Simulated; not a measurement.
**ZrB2: response to strain**

Take ZrB2 (space group P6/mmm, No. 191; a = 3.1714 Å, c = 3.5418 Å; relaxed with 0.1 eV smearing) as the base. Axes: x lies along a and z along c of the hexagonal cell.

Strains are applied to the cell and any free atomic positions relax.

Method: Kohn–Sham DFT with the PBE functional, run with PAW and 420 eV plane waves, no spin-orbit coupling.

Candidates:
(a) uniaxial strain ε_xx = +2.00 %
(b) uniaxial strain ε_xx = −2.00 %
(c) uniaxial strain ε_xx = +0.50 %
(d) uniaxial strain ε_xx = +3.00 %

Notes on the quantities. energy relative to the base: free energy F.

Task: Order them by energy relative to the base, highest first.

Result: (d) uniaxial strain ε_xx = +3.00 % (+15 meV/atom), (b) uniaxial strain ε_xx = −2.00 % (+7.5 meV/atom), (a) uniaxial strain ε_xx = +2.00 % (+6.9 meV/atom), (c) uniaxial strain ε_xx = +0.50 % (+0.4 meV/atom)

Stability against distortions was not tested. All final runs are without spin polarisation.
